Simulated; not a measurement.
Consider AlFe in the CsCl type structure (space group Pm-3m, No. 221; ferromagnetic).

```
CELL_PARAMETERS angstrom
      2.87471     0.00000     0.00000
      0.00000     2.87471     0.00000
      0.00000     0.00000     2.87471
ATOMIC_POSITIONS crystal
  Al 0.00000 0.00000 0.00000
  Fe 0.50000 0.50000 0.50000
```

Level of theory: PBE, no spin-orbit coupling.

One change was made to it. Results:

```json
[
 {"quantity": "largest site moment", "base": "0.73 μB", "after": "0.00 μB"},
 {"quantity": "magnetic state", "base": "ferromagnetic", "after": "non-magnetic"},
 {"quantity": "shortest interatomic distance", "base": "2.490 Å", "after": "2.152 Å"},
 {"quantity": "density", "base": "5.79 g/cm³", "after": "7.22 g/cm³"}
]
```

Q: Which change produced these results?
A. Fe → Ni
B. Al → P
C. Al → B

A: C, Al → B. For comparison, the shortest interatomic distance in the other runs: Al → P gives 2.410 Å; Fe → Ni gives 2.505 Å.

Other magnetic orders, which the real material may have, were not ruled out. Stability against distortions was not tested. As relaxed here, FeB and FeP are hypothetical phases, not in the database extracts checked. Seeded moments were not kept for Al → B and Fe → Ni. Spin-polarised in the final run: base and FeP; the other runs are not. An odd electron count without spin: FeB and AlNi.
